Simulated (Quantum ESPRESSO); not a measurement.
**Quick settings and what they miss: ZnS (P6_3mc, 4 atoms in the cell)**

Self-consistent single point.

```xyz
4
Lattice="3.7518 0.0000 0.0000 -1.8759 3.2491 0.0000 0.0000 0.0000 6.1494" Properties=species:S:1:pos:R:3 pbc="T T T"
Zn     0.0000     2.1661     0.0009
Zn     1.8759     1.0830     3.0756
S      0.0000     2.1661     2.3052
S      1.8759     1.0830     5.3799
```

Computed with LDA (PZ), GBRV 1.5 ultrasoft (LDA) pseudopotentials (plane waves; Quantum ESPRESSO 7.5).

Base settings: ecutwfc = 50 Ry; ecutrho = 250 Ry; occupations = smearing; smearing = gauss; degauss = 0.0036749 Ry; potentials = {Zn: zn_lda_v1.uspp.F.UPF, S: s_lda_v1.4.uspp.F.UPF}; K_POINTS = automatic 8 8 5 0 0 0; conv_thr = 1e-10 Ry.

Tight run (finer mesh or higher cutoff; not a proven limit): ecutwfc: 50 Ry → 70 Ry; ecutrho: 250 Ry → 350 Ry; conv_thr: 1e-10 Ry → 7.3e-11 Ry; K_POINTS: automatic 8 8 5 0 0 0 → automatic 11 11 7 0 0 0. It gave top of the valence band (on the code's own zero) 7.23 eV; gap on the k-point mesh 2.16 eV; pressure -0.72 GPa; largest force (vector length) 0.015 eV/Å.

Quick runs, as changes from the base:
- A: the base itself
- B: ecutwfc: 50 Ry → 25 Ry; ecutrho: 250 Ry → 200 Ry; smearing: gauss → cold; degauss: 0.0036749 Ry → 0.036749 Ry; conv_thr: 1e-10 Ry → 7.3e-05 Ry; pseudopotentials: {Zn: zn_lda_v1.uspp.F.UPF, S: s_lda_v1.4.uspp.F.UPF} → {Zn: Zn_pbe_v1.uspp.F.UPF, S: s_pbe_v1.4.uspp.F.UPF}; K_POINTS: automatic 8 8 5 0 0 0 → automatic 4 4 4 1 1 1; input_dft: default → pbesol [PBEsol]
- C: ecutwfc: 50 Ry → 30 Ry; ecutrho: 250 Ry → 240 Ry; degauss: 0.0036749 Ry → 0.0099958 Ry; conv_thr: 1e-10 Ry → 7.3e-06 Ry; pseudopotentials: {Zn: zn_lda_v1.uspp.F.UPF, S: s_lda_v1.4.uspp.F.UPF} → {Zn: Zn_pbe_v1.uspp.F.UPF, S: s_pbe_v1.4.uspp.F.UPF}; K_POINTS: automatic 8 8 5 0 0 0 → automatic 3 3 3 1 1 1; input_dft: default → pbesol [PBEsol]
- D: ecutwfc: 50 Ry → 25 Ry; ecutrho: 250 Ry → 125 Ry; degauss: 0.0036749 Ry → 0.036749 Ry; K_POINTS: automatic 8 8 5 0 0 0 → automatic 2 2 2 0 0 0
- E: ecutwfc: 50 Ry → 35 Ry; ecutrho: 250 Ry → 175 Ry; degauss: 0.0036749 Ry → 0.0147 Ry; conv_thr: 1e-10 Ry → 7.3e-06 Ry; K_POINTS: automatic 8 8 5 0 0 0 → automatic 8 8 8 0 0 0
- F: ecutwfc: 50 Ry → 40 Ry; ecutrho: 250 Ry → 200 Ry; conv_thr: 1e-10 Ry → 7.3e-05 Ry; K_POINTS: automatic 8 8 5 0 0 0 → automatic 2 2 2 0 0 0

Dashes: energy of B, C, another energy zero; pressure of B, C, E, F, not trusted under this conv_thr with d or f elements; time of B, C, D, F, under 30 s.

Gaps are read on each run's own mesh, which may miss the band edges.

† marks runs with another functional, U, potentials or spin treatment: their distance from the tight run is not a convergence error alone.

The count of work is k-points × plane waves × bands × iterations; it is no time. Core times come from one kind of shared machine and are given to one figure; runs under 30 s give none.

The starting cell comes from a database of computed structures (which also holds hypothetical and non-ambient phases and stackings), without a prior relaxation at this level. Its lattice was rescaled by a random factor within 2.5 % of one.

| run | energy less tight (meV/atom) | pressure less tight (GPa) | largest miss in a force vector (eV/Å) | gap on the mesh less tight (eV) | count of work / tight | core time / tight (rough) |
|---|---|---|---|---|---|---|
| A | 7.0 | -0.12 | 0.000 | 0.000 | 0.28 | 0.3 |
| B† | – | – | 0.002 | 1.375 | 0.020 | – |
| C† | – | – | 0.013 | 1.597 | 0.021 | – |
| D | 3064.1 | -135.12 | 0.245 | 0.028 | 0.014 | – |
| E | 40.4 | – | 0.000 | 0.002 | 0.17 | 0.2 |
| F | 367.8 | – | 0.252 | -0.089 | 0.014 | – |

Among the runs at the tight run's level, the energy misses run from 7.0 to 3064.1 meV/atom.
